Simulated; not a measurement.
Consider this model of amorphous Ta18O49 on bcc Ta (110). The frame is taken from a snapshot of dynamics held at 1170 K (mean kinetic temperature of the stretch 1160 K), run with the CHGNet potential and a short-range wall. O atoms were pushed apart under 1.9 Å during the dynamics, to hinder bonds among them. The film was packed at a set density and make-up, and crystal atoms are held in the hot stages. The stretch lasted under a few ps.

```
Ta66O49
1.0
    9.95709     0.00000     0.00000
    0.00000     9.38764     0.00000
    0.00000     0.00000    20.00318
Ta O
66 49
Direct
  0.17886   0.00653   0.00915
  0.00991   0.25416   0.99840
  0.21258   0.50609   0.01460
  0.99725   0.75241   0.02400
  0.50215   0.97580   0.01295
  0.37257   0.24307   0.01545
  0.52132   0.49717   0.02267
  0.33550   0.76509   0.01579
  0.83386   0.99597   0.00893
  0.66997   0.21658   0.01427
  0.86144   0.49832   0.02127
  0.67354   0.72954   0.01477
  0.00000   0.00000   0.13232
  0.16667   0.25000   0.13232
  0.00000   0.50000   0.13232
  0.16667   0.75000   0.13232
  0.33333   0.00000   0.13232
  0.50000   0.25000   0.13232
  0.33333   0.50000   0.13232
  0.50000   0.75000   0.13232
  0.66667   0.00000   0.13232
  0.83334   0.25000   0.13232
  0.66667   0.50000   0.13232
  0.83334   0.75000   0.13232
  0.16667   0.00000   0.24965
  0.00000   0.25000   0.24965
  0.16667   0.50000   0.24965
  0.00000   0.75000   0.24965
  0.50000   0.00000   0.24965
  0.33333   0.25000   0.24965
  0.50000   0.50000   0.24965
  0.33333   0.75000   0.24965
  0.83334   0.00000   0.24965
  0.66667   0.25000   0.24965
  0.83334   0.50000   0.24965
  0.66667   0.75000   0.24965
  0.99215   0.99513   0.35732
  0.14277   0.24051   0.35204
  0.97848   0.54098   0.37833
  0.20043   0.72732   0.37107
  0.33258   0.97780   0.37328
  0.50956   0.23909   0.37541
  0.34839   0.48407   0.38178
  0.50689   0.73096   0.37796
  0.65772   0.97539   0.36238
  0.80539   0.25813   0.36613
  0.66449   0.49582   0.35519
  0.84636   0.77035   0.39001
  0.94922   0.93726   0.85765
  0.48246   0.12344   0.84076
  0.06367   0.27249   0.48356
  0.08463   0.58164   0.88980
  0.51513   0.55598   0.50808
  0.75493   0.58749   0.84056
  0.78406   0.53412   0.63982
  0.62415   0.06459   0.61018
  0.12774   0.15553   0.75189
  0.45639   0.78545   0.86493
  0.78914   0.26872   0.84561
  0.84871   0.04463   0.50202
  0.14959   0.51601   0.55463
  0.70178   0.80966   0.72803
  0.07149   0.86383   0.47971
  0.45716   0.93071   0.49852
  0.32324   0.44697   0.77371
  0.35328   0.24505   0.61318
  0.92761   0.13045   0.90400
  0.92631   0.21206   0.78684
  0.24331   0.25514   0.81039
  0.62498   0.99994   0.70227
  0.30464   0.39966   0.67931
  0.49922   0.16591   0.94346
  0.54550   0.24139   0.63847
  0.65949   0.91513   0.95520
  0.34433   0.51066   0.55209
  0.67623   0.11522   0.85563
  0.41842   0.04534   0.58975
  0.85319   0.25115   0.46490
  0.50010   0.75676   0.53963
  0.41522   0.95093   0.80340
  0.52889   0.38956   0.45575
  0.23563   0.66565   0.93602
  0.94668   0.72398   0.85604
  0.73537   0.61428   0.93572
  0.24555   0.31577   0.43746
  0.43270   0.60669   0.83359
  0.47654   0.27874   0.78516
  0.16663   0.53678   0.79955
  0.14215   0.71233   0.53521
  0.20358   0.28145   0.55570
  0.20054   0.18038   0.94974
  0.31799   0.92456   0.93568
  0.46227   0.14079   0.46116
  0.66908   0.78064   0.83038
  0.02996   0.48024   0.47842
  0.26508   0.95502   0.47019
  0.04633   0.07796   0.51437
  0.79560   0.14984   0.58687
  0.09910   0.96813   0.77642
  0.65471   0.42967   0.83336
  0.97205   0.53975   0.60647
  0.78822   0.75879   0.63889
  0.66441   0.99545   0.51434
  0.64362   0.50835   0.57063
  0.85499   0.92418   0.76851
  0.73975   0.57103   0.73471
  0.79833   0.32556   0.95611
  0.67463   0.63803   0.44416
  0.05951   0.90620   0.94708
  0.35498   0.44162   0.95522
  0.91754   0.46329   0.83999
  0.87919   0.82677   0.49730
  0.49041   0.67975   0.95493
  0.08488   0.40365   0.93451
  0.23782   0.14336   0.67448
```

Method: PBE, scalar-relativistic without spin-orbit coupling (plane waves to 420 eV, PAW). Sampling: a 2×2×1 Γ-centred mesh; Fermi-Dirac width 0.1 eV; no spin polarisation.

What static pressure (without the ions' kinetic part) does the frame have on this sampling and cutoff?

-0.55 GPa

Predict the force on each atom.


| atom | Fx | Fy | Fz |
|---|---|---|---|
| Ta1 | -0.17 | 0.86 | -0.06 |
| Ta2 | 0.83 | -0.86 | -0.10 |
| Ta3 | -2.89 | -0.67 | -0.37 |
| Ta4 | 0.57 | 0.84 | -0.86 |
| Ta5 | 0.45 | 2.08 | 0.35 |
| Ta6 | -3.55 | 1.43 | -0.98 |
| Ta7 | -2.67 | -0.45 | -1.66 |
| Ta8 | 0.36 | -1.79 | 0.57 |
| Ta9 | -0.01 | -1.27 | 0.00 |
| Ta10 | 0.12 | 2.13 | 0.70 |
| Ta11 | -2.25 | 0.35 | -1.61 |
| Ta12 | 0.38 | 1.53 | 0.46 |
| Ta13 | 0.25 | 0.10 | -0.46 |
| Ta14 | 0.50 | 0.07 | -0.63 |
| Ta15 | 1.05 | 0.06 | 0.77 |
| Ta16 | 0.13 | 0.20 | 0.06 |
| Ta17 | 0.10 | 0.18 | 0.08 |
| Ta18 | 0.95 | -0.53 | 1.02 |
| Ta19 | 1.15 | -0.38 | 1.09 |
| Ta20 | 0.24 | 0.04 | 0.45 |
| Ta21 | 0.45 | -0.29 | 0.10 |
| Ta22 | 0.62 | -0.32 | -0.23 |
| Ta23 | 1.31 | 0.03 | 0.80 |
| Ta24 | 0.04 | -0.16 | 0.57 |
| Ta25 | 0.48 | -0.32 | -0.08 |
| Ta26 | -2.01 | 0.22 | -2.08 |
| Ta27 | -0.32 | 0.06 | 1.11 |
| Ta28 | 0.08 | -0.03 | 0.68 |
| Ta29 | -0.36 | -0.26 | 0.07 |
| Ta30 | 0.14 | -0.17 | 0.23 |
| Ta31 | -0.81 | 0.13 | -0.15 |
| Ta32 | 0.25 | -0.26 | 0.24 |
| Ta33 | -0.48 | -0.13 | -0.30 |
| Ta34 | -0.85 | -0.03 | -0.90 |
| Ta35 | 0.16 | 0.17 | -0.49 |
| Ta36 | -0.02 | -0.11 | 0.38 |
| Ta37 | 0.88 | 1.00 | -0.22 |
| Ta38 | 2.19 | 0.75 | 1.45 |
| Ta39 | 2.22 | -2.40 | -0.70 |
| Ta40 | -1.52 | 0.50 | -1.21 |
| Ta41 | 0.03 | 1.15 | -0.38 |
| Ta42 | -0.58 | -0.74 | 0.39 |
| Ta43 | -0.33 | -1.29 | -0.89 |
| Ta44 | 0.67 | 0.73 | -0.76 |
| Ta45 | 0.39 | 1.36 | 0.34 |
| Ta46 | 2.22 | -1.38 | 1.04 |
| Ta47 | 0.33 | 0.71 | 2.60 |
| Ta48 | -2.28 | -0.50 | 1.06 |
| Ta49 | 1.19 | -0.05 | -1.84 |
| Ta50 | -0.43 | 1.52 | 1.10 |
| Ta51 | 0.43 | -0.03 | -2.39 |
| Ta52 | -1.33 | -0.85 | -0.35 |
| Ta53 | -0.76 | 1.71 | -0.84 |
| Ta54 | 3.38 | 1.89 | 1.16 |
| Ta55 | 1.81 | 3.72 | -2.07 |
| Ta56 | -0.44 | 1.67 | 1.41 |
| Ta57 | -1.63 | -0.37 | 0.62 |
| Ta58 | 0.16 | -0.03 | 1.43 |
| Ta59 | 4.27 | 1.54 | 1.74 |
| Ta60 | -1.55 | 0.53 | -1.39 |
| Ta61 | -2.07 | 0.19 | 0.54 |
| Ta62 | 3.38 | 2.49 | -0.56 |
| Ta63 | 2.22 | 0.34 | 0.10 |
| Ta64 | 0.19 | 1.31 | -0.44 |
| Ta65 | 1.62 | -1.65 | 0.44 |
| Ta66 | -1.04 | -0.30 | 0.83 |
| O67 | -0.55 | -1.09 | 0.41 |
| O68 | 1.13 | -0.28 | -1.82 |
| O69 | -0.72 | 0.18 | -0.58 |
| O70 | 0.60 | -1.95 | -0.96 |
| O71 | 0.51 | 1.04 | 1.55 |
| O72 | 0.26 | -0.37 | -1.26 |
| O73 | 0.65 | 0.79 | -0.68 |
| O74 | 0.38 | -0.49 | -0.47 |
| O75 | 0.96 | -0.08 | 0.11 |
| O76 | -1.76 | -1.05 | -1.14 |
| O77 | 0.33 | -0.15 | -0.66 |
| O78 | 0.95 | -0.34 | 0.96 |
| O79 | -0.29 | 0.18 | 0.28 |
| O80 | 0.95 | -0.25 | 0.93 |
| O81 | -0.46 | 0.00 | -1.84 |
| O82 | -1.44 | 0.16 | -0.91 |
| O83 | 0.13 | 0.77 | 0.30 |
| O84 | 0.94 | -0.86 | -0.48 |
| O85 | -1.07 | 0.77 | -1.02 |
| O86 | -1.44 | -1.45 | -2.59 |
| O87 | -0.43 | 0.27 | -0.08 |
| O88 | 0.37 | 0.45 | 0.00 |
| O89 | 0.19 | -0.02 | -0.16 |
| O90 | 0.07 | 0.27 | 0.87 |
| O91 | -0.12 | -0.59 | 1.89 |
| O92 | 2.55 | -0.79 | 0.00 |
| O93 | -0.01 | -1.97 | -1.00 |
| O94 | -1.85 | -0.24 | -0.63 |
| O95 | -0.14 | 1.73 | -0.45 |
| O96 | 0.04 | -0.71 | 1.06 |
| O97 | -0.36 | -2.01 | 1.14 |
| O98 | 0.06 | -0.40 | 0.91 |
| O99 | 0.27 | 1.00 | 1.67 |
| O100 | -0.46 | -3.47 | 0.55 |
| O101 | -1.34 | -1.42 | 1.33 |
| O102 | -1.54 | -1.82 | 1.88 |
| O103 | -2.80 | -1.08 | 0.34 |
| O104 | 3.11 | -0.65 | 3.25 |
| O105 | -2.26 | -1.61 | 0.59 |
| O106 | -0.20 | 1.09 | -0.92 |
| O107 | 0.57 | 0.35 | -1.67 |
| O108 | -1.03 | 0.23 | -1.42 |
| O109 | -2.22 | -0.74 | -1.65 |
| O110 | 1.50 | -1.96 | 0.96 |
| O111 | -1.75 | 0.42 | 0.63 |
| O112 | -0.27 | 0.72 | -0.14 |
| O113 | 1.02 | 0.78 | -0.42 |
| O114 | -0.14 | 1.18 | -0.24 |
| O115 | -0.71 | -0.53 | 0.64 |
(forces in eV/Å)
